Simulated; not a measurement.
# Li: biaxial strain −1.50 %, plane normal [001], relaxed out of plane

The parent structure is Li in the bcc (W type) structure (space group Im-3m, No. 229; a = 3.435 Å; relaxed with 0.1 eV smearing). Axes: x, y, z lie along the cube axes.

Now apply this change: biaxial strain −1.50 %, plane normal [001], relaxed out of plane (Cartesian); in-plane vectors clamped, the third vector and the atoms free.

The values are results of PBE, PAW, 420 eV (no SOC), not measurements. Γ-centred 27×27×27 mesh, Fermi–Dirac width 0.1 eV.

The volume per atom decreases by 0.03 Å³ to 20.24 Å³ and the space group goes from Im-3m (No. 229) to I4/mmm (No. 139). The shortest interatomic distance remains 2.975 Å and the energy is nearly the same. The pressure (mean of the normal stresses, compression positive) stays 0.0 GPa and the band gap remains zero. The out-of-plane strain comes out as +2.94 % and the ratio −ε⊥/ε∥ is 1.96. The mean in-plane stress (compression positive) amounts to 0.0 GPa.

Final structure (turned so that z lies along the plane normal):

```
Li
1.0
    3.38365     0.00000     0.00000
    0.00000     3.38365     0.00000
    1.69182    -1.69182     1.76801
Li
1
Cartesian
  0.00000   0.00000   0.00000
```

Cost of the whole job for the changed cell (relaxation, final SCF and bands): about 50 core-seconds (a rough figure).

No phonon test of stability was made.
